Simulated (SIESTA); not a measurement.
## Several settings converged on the (110) slab of CuI (cut from a parent of space group no. 216; 8 atoms in the cell)

```
CuI
1.0
    6.08025     0.00000     0.00000
    0.00000     4.29939     0.00000
    0.00000     0.00000    20.44911
Cu I
4 4
Direct
  0.00000   0.25000   0.44744
  0.50000   0.75000   0.34231
  0.00000   0.25000   0.65769
  0.50000   0.75000   0.55256
  0.25000   0.25000   0.34231
  0.75000   0.75000   0.44744
  0.25000   0.25000   0.55256
  0.75000   0.75000   0.65769
```

Base method: GGA PBEsol, numerical atomic orbitals DZP, PseudoDojo PBEsol standard norm-conserving potentials (rewritten from UPF to PSML) run with SIESTA 5.4.2.

Base settings: XC.functional = GGA; XC.authors = PBEsol; potentials = PseudoDojo PBEsol standard; PAO.BasisSize = DZP; PAO.EnergyShift = 0.005 Ry; MeshCutoff = 400 Ry; kgrid.MonkhorstPack = 2 3 1; OccupationFunction = FD; ElectronicTemperature = 580.23 K; MaxSCFIterations = 150.

Core times come from one kind of shared machine, to one figure; runs under 30 s give none.

**The vacuum**

The mesh stays at the base's, so the ladder's end is converged at best in this setting alone.

Only quantities that move along the ladder and can be compared are tabulated; forces are left out, as grid noise moves with the cell; the gap is left out on so coarse a mesh.

```tsv
vacuum between outermost atoms (Å)	free energy less the last step's (meV/atom)	core time / last (rough)
3.0	-71.27	0.7
4.0	-17.68	0.5
5.0	-1.49	0.6
6.0	-0.05	0.7
7.0	-0.13	0.5
8.0	-0.01	0.4
10.0	-0.03	0.6
12.0	0.08	0.5
14.0	-0.01	0.4
17.0	-0.01	0.6
20.0	-0.02	0.7
25.0	-0.01	0.7
30.0	0.00	1
```

Smallest vacuum between outermost atoms (Å) that holds the free energy within 5 meV/atom of the last step, with all finer ones: 5.0; the step before is off by 18 meV/atom.

**The k-point mesh**

Only quantities that move along the ladder and can be compared are tabulated.

| kgrid.MonkhorstPack | free energy less the last step's (meV/atom) | largest difference of a force vector from the last step's (eV/Å) | core time / last (rough) |
|---|---|---|---|
| 1 2 1 | 71.30 | 0.240 | 1 |
| 2 2 1 | 73.68 | 0.131 | 0.7 |
| 2 3 1 | 13.25 | 0.027 | 0.9 |
| 3 4 1 | 2.76 | 0.007 | 0.8 |
| 4 5 1 | 0.66 | 0.002 | 0.9 |
| 4 6 1 | 0.18 | 0.001 | 0.7 |
| 5 7 1 | 0.05 | 0.000 | 0.8 |
| 6 8 1 | 0.02 | 0.000 | 1 |
| 7 9 1 | 0.01 | 0.000 | 0.8 |
| 8 11 1 | 0.00 | 0.000 | 0.5 |
| 9 12 1 | 0.00 | 0.000 | 1 |
| 10 14 1 | 0.00 | 0.000 | 1 |

Coarsest kgrid.MonkhorstPack that holds the free energy within 5 meV/atom of the last step, with all finer ones: 3 4 1; the step before is off by 13 meV/atom.

Coarsest kgrid.MonkhorstPack that holds the forces within 0.01 eV/Å of the last step, with all finer ones: 3 4 1; the step before is off by 0.027 eV/Å.

**The cutoff of the real-space grid**

The mesh stays at the base's, so the ladder's end is converged at best in this setting alone.

Only quantities that move along the ladder and can be compared are tabulated; the gap is left out on so coarse a mesh.

| MeshCutoff | free energy less the last step's (meV/atom) | core time / last (rough) |
|---|---|---|
| 200 Ry (214 Ry used) | -4.88 | 0.2 |
| 240 Ry (244 Ry used) | -2.74 | 0.2 |
| 280 Ry (306 Ry used) | -1.87 | 0.2 |
| 340 Ry (344 Ry used) | -1.22 | 0.2 |
| 400 Ry (413 Ry used) | -0.72 | 0.3 |
| 480 Ry (482 Ry used) | -0.38 | 0.3 |
| 600 Ry (606 Ry used) | -0.20 | 0.5 |
| 800 Ry (857 Ry used) | 0.00 | 1 |

State of the free energy at the end of the ladder: still drifting one way, by 0.38 meV/atom over the last two steps, so the last step is no safe reference.

On the base run: the starting cell has typed, rounded lattice constants, without a prior relaxation at this level. The slab is cut from that crystal, and its faces are unrelaxed. Its lattice was rescaled by up to half a per cent. Spin polarisation is off, though cut faces can carry moments; a gap of a slab can lie between surface states. Values carry the incompleteness of an atom-centred basis.
